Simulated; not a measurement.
# H on the 1x1 (0001) surface of hcp Co, ferromagnetic, one in a 1x1 cell, started at the site 'bridge Co-Co (span 2.5 Å)'

The numbers are results of PBE (plane waves to 420 eV, PAW), not measurements.

Set-up: 5 atoms, 6.0 Å thick at the start under the adsorbate (thin: gaps and levels are the slab's own); mesh 14x14x1; 0.1 eV smearing; dipole correction on; 2 atoms held, the rest relaxed; start symmetry kept, larger cells not searched; spin-polarised, no spin-orbit, no U, no dispersion correction. At the end it is bonded to 3 Co. In PBE it is, or lies within 0.03 eV of, the lowest of the starts that converged.

The adsorption energy against ½ H2(g) is -0.47 eV and the work function of the top face is 4.85 eV. The change of the work function is -0.13 eV. The change of the step from the bottom to the top vacuum level, against the clean slab comes out as -0.12 eV. The energy released by relaxation is 0.26 eV and the height of the binding atom over the mean of the host atoms within 0.3 Å of the top one comes out as 0.906 Å. The magnetic moment of the cell is 6.29 μB, the nearest host atoms of the binding atom is Co at 1.70 Å, Co at 3.24 Å, Co at 5.15 Å and the largest move of a host atom is 0.02 Å. The note is the adsorbate left its starting site by 0.7 Å and the cost is roughly 10 core-minutes.

A negative adsorption energy means that the adsorbate is more stable on the surface than in its reference.
